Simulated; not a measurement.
MgTe, response to strain

The parent structure is MgTe in the zinc blende structure (space group F-43m, No. 216).

```
CELL_PARAMETERS angstrom
      0.00000     3.18405     3.18405
      3.18405     0.00000     3.18405
      3.18405     3.18405     0.00000
ATOMIC_POSITIONS crystal
  Mg 0.00000 0.00000 0.00000
  Te 0.25000 0.25000 0.25000
```

Cartesian axes are those of the cell as printed.

Strains are applied to the cell and any free atomic positions relax; under biaxial strain the out-of-plane vector relaxes too.

Calculations: Kohn–Sham DFT with the LDA functional, run with PAW and 420 eV plane waves, no spin-orbit coupling.

| biaxial strain, plane normal [111], relaxed out of plane (%) | out-of-plane strain (%) |
|---|---|
| 0 | 0.00 |
| 0.42 | ? |
| 0.83 | -0.71 |
| 1.25 | -1.07 |
| 1.67 | -1.43 |
| 2.08 | -1.79 |
| 2.5 | -2.15 |

Problem. Fit ε⊥ = −νε + γε² (strains in %) to the rows shown and predict the withheld row.

Solution. Least squares on the printed values gives ν = 0.85 (the biaxial Poisson response) and γ = -0.003 (largest residual 0.00 %; γ is too small to tell from zero, or to give its sign, at the precision of these strains); this predicts -0.36 %, and the run gives -0.35 %, in agreement.

Whether these cells are dynamically stable was not tested.
